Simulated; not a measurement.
The reference is AlBN2 in the chalcopyrite structure (space group I-42d, No. 122; a = 4.105 Å, c = 7.686 Å; a hypothetical phase, not in the database extracts checked). Axes: x, y, z lie along a, b, c of the conventional cell.

All numbers come from PBE/PAW, no SOC.

Strains are applied to the cell and any free atomic positions relax; under stress the whole cell relaxes.

One change was made to it. Results:

The band gap grows by 0.17 eV (2.89 eV → 3.06 eV); the valence-band top at Γ (three highest levels, from the VBM) changes from 0.00, -0.08, -0.08 eV to 0.00, 0.00, -0.09 eV; the energy grows by 2.7 meV/atom.

Name the change that was made.
A) uniaxial stress, 5 GPa tension along z
B) isotropic strain −5.71 %
C) isotropic strain −0.62 %

A, uniaxial stress, 5 GPa tension along z. For comparison, the band gap in the other runs: isotropic strain −0.62 % gives 2.89 eV; isotropic strain −5.71 % gives 2.82 eV.

Stability under load was not tested beyond the relaxation.
